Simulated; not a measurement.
Worked sum: energy of one form of B over another

We look at the energy of one form of B over another. The value is E(A) − E(B), in meV per atom.

A: B (diamond, Fd-3m), 2 atoms in the cell; this is a structure built by hand that this text hasn't matched to a measured one.
```yaml
crystal:
  lattice:
    - [0.00000, 2.02585, 2.02585]
    - [2.02585, 0.00000, 2.02585]
    - [2.02585, 2.02585, 0.00000]
  atoms:
    - { symbol: B, position: [0.50000, 0.50000, 0.50000] }
    - { symbol: B, position: [0.75000, 0.75000, 0.75000] }
```

B: B (R-3m), 12 atoms in the cell.
```xyz
12
Lattice="-2.4492 4.2421 0.0000 -4.8984 0.0000 0.0000 -2.4492 1.4140 4.1819" Properties=species:S:1:pos:R:3 pbc="T T T"
B     -2.4492     3.2347     1.3607
B     -7.3475     2.4214     2.8212
B     -0.8724     0.5037     1.3607
B     -8.9243     5.1524     2.8212
B     -4.0259     0.5037     1.3607
B     -5.7708     5.1524     2.8212
B     -4.8984     3.9864     3.8779
B     -4.8984     1.6697     0.3040
B     -3.8952     2.2489     3.8779
B     -5.9015     3.4072     0.3040
B     -5.9015     2.2489     3.8779
B     -3.8952     3.4072     0.3040
```

The program with PAW potentials; structures come from PBE relaxations, nuclei static, no net charge. The program runs with its PAW set soft_1. Other levels take these structures. The lattices are those relaxed with PBE, so at other levels the solids can be strained. A dispersion term (D3(BJ), or D4 for r2SCAN) was computed beside these levels and is taken off wherever the name lacks it. No phonons were computed, so the higher form may be unstable once its symmetry is let go.

Total energies of the cells in eV, at zero smearing width. They compare only within one column; the weights balance every element.

```
cell            atoms  weight       r2SCAN
--------------  -----  ------  -----------
A: B (diamond)      2      +6   -311.11648
B: B (R-3m)        12      −1  -1878.64557
```

r2SCAN: 6 × (-311.11648) − (-1878.64557) = 11.947 eV; dividing by 12 atoms gives 996 meV/atom.

What follows from the r2SCAN value: Against the thermal energy at 300 K, k_BT = 25.9 meV, the difference of 995.6 meV per atom is 38 k_BT. To turn the order at 1000 K, where k_BT = 86.2 meV, the higher one would need 12 k_B per atom more entropy.
